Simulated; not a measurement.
Some atoms of an NVE trajectory of InSb (zinc blende), cell In32Sb32, with the crystal as the starting point [in the run: it stayed crystalline; mean temperature 684 K (target 740 K); density 5.20 g/cm³, volume +11 % from the start crystal's]; time step 4.0 fs, velocity Verlet. Calculation: PBE (plane waves, PAW). On the run's last frame a denser k-mesh moved the forces by 0.041 eV/Å rms, the static pressure by -0.60 GPa and the free energy by -59 meV/atom, which is about how far such values are converged.

```
atom  mass (u)                  x y z (Å)                      v (Å/fs)                 F (eV/Å)
----  --------  -------------------------  ----------------------------  -----------------------
Sb16   121.760   5.01691 5.23071 11.63943  -0.001629 0.000501 -0.002252   -0.1315 -0.2358 0.2079
In20   114.818  3.21898 10.34938 -0.17411  0.000820 -0.000121 -0.001758  -0.9230 -0.3570 -0.0904
In42   114.818    6.70627 3.22180 9.88127    0.001057 0.006425 0.001325    -0.1643 0.4543 1.0099
Sb53   121.760    8.22357 8.30198 4.93211    0.000681 0.000762 0.004593  -0.1976 -0.3742 -0.0588
```

Give their positions one step later.

x' = x + vΔt + FΔt²/(2m), with 1 eV/(Å·u) = 0.0096485 Å/fs².
```
atom               x' y' z' (Å)
----  -------------------------
Sb16   5.01031 5.23257 11.63055
In20  3.22164 10.34866 -0.18121
In42    6.71039 3.24781 9.88725
Sb53    8.22617 8.30479 4.95045
```
